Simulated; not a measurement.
Start of a relaxation of (SiC)7/(AlN)7 zinc blende (110) superlattice on SiC -2.0% (AlN held in this type, which need not be the stable form):

```xyz
28
Lattice="3.0351 0.0000 0.0000 0.0000 4.2922 0.0000 0.0000 0.0000 22.0670" Properties=species:S:1:pos:R:3 pbc="T T T"
Si     0.0000     0.0000     0.0000
C      1.5176     1.0731     0.0000
Si     1.5176     2.1461     1.5702
C      0.0000     3.2191     1.5702
Si     0.0000     0.0000     3.1404
C      1.5176     1.0731     3.1404
Si     1.5176     2.1461     4.7106
C      0.0000     3.2191     4.7106
Si     0.0000     0.0000     6.2808
C      1.5176     1.0731     6.2808
Si     1.5176     2.1461     7.8510
C      0.0000     3.2191     7.8510
Si     0.0000     0.0000     9.4212
C      1.5176     1.0731     9.4212
Al     1.5176     2.1461    10.9975
N      0.0000     3.2191    10.9975
Al     0.0000     0.0000    12.5797
N      1.5176     1.0731    12.5797
Al     1.5176     2.1461    14.1619
N      0.0000     3.2191    14.1619
Al     0.0000     0.0000    15.7441
N      1.5176     1.0731    15.7441
Al     1.5176     2.1461    17.3264
N      0.0000     3.2191    17.3264
Al     0.0000     0.0000    18.9086
N      1.5176     1.0731    18.9086
Al     1.5176     2.1461    20.4908
N      0.0000     3.2191    20.4908
```

Computed with PBE (plane waves to 420 eV, PAW). No spin–orbit coupling. Its k-point mesh 8×6×1, Fermi–Dirac width 0.01 eV.

Held fixed: cell quantities a, b, angles; free forces relaxed under 0.02 eV/Å.

What does it relax into, and how much energy is released?

The energy falls by 0.342 eV, and the end has space group Pmm2, which the start had and the run cannot lower.

```xyz
28
Lattice="3.0351 0.0000 0.0000 0.0000 4.2922 0.0000 0.0000 0.0000 21.9523" Properties=species:S:1:pos:R:3 pbc="T T T"
Si     0.0000    -0.0408     0.0219
C      1.5176     1.0006     0.0337
Si     1.5176     2.0617     1.5729
C      0.0000     3.1475     1.5538
Si     0.0000    -0.0811     3.1243
C      1.5176     1.0047     3.1316
Si     1.5176     2.0624     4.6861
C      0.0000     3.1488     4.6861
Si     0.0000    -0.0811     6.2480
C      1.5176     1.0047     6.2406
Si     1.5176     2.0617     7.7994
C      0.0000     3.1475     7.8185
Si     0.0000    -0.0408     9.3503
C      1.5176     1.0006     9.3386
Al     1.5176     2.1686    10.9154
N      0.0000     3.3038    10.9050
Al     0.0000     0.0663    12.5006
N      1.5176     1.1628    12.5194
Al     1.5176     2.2105    14.0871
N      0.0000     3.3097    14.0794
Al     0.0000     0.0647    15.6622
N      1.5176     1.1635    15.6622
Al     1.5176     2.2105    17.2374
N      0.0000     3.3097    17.2451
Al     0.0000     0.0663    18.8239
N      1.5176     1.1628    18.8051
Al     1.5176     2.1686    20.4091
N      0.0000     3.3038    20.4195
```
